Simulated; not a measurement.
epsilon TaN: the defect C interstitial

Computed with PBE, PAW (plane waves to 420 eV). Cell and caveats: 72-site cell; 4×4×4 Γ-centred k-points; start: void with 2N nearest; no spin–orbit coupling; energies good to tenths of an eV; the relaxation kept the symmetry of the starting site; relaxed from one start, so a lower configuration may exist; flagged in the runs: a host that isn't quite at rest in this cell.

Neighbours after relaxation, in Å: of the C atom: Ta 1.95, Ta 1.95, N 2.10, N 2.10, Ta 2.19, Ta 2.19.

Formation energies E_f are those of the neutral cell. Chemical conditions: Ta-richest allowed (Δμ(C) = -1.03 eV, bounded by Ta2N (P-31m), Ta2C (P-3m1); only phases computed here count, gases as isolated molecules at 0 K). Reference phases: C: graphite.

The name describes the start; the neighbours show where the atoms ended.

```json
[
 {"charge": "0", "moment (μB)": "not spin-polarised", "point group": "C2v", "largest move off a lattice site (Å)": "0.27", "E_f, Ta-richest allowed (eV)": "7.13"}
]
```

Point groups are those of the whole cell at tolerances of 0.03 and 0.1 Å ("near" where only the looser one holds); none is given for unsettled states.

Flagged in the runs: a host that isn't quite at rest in this cell.
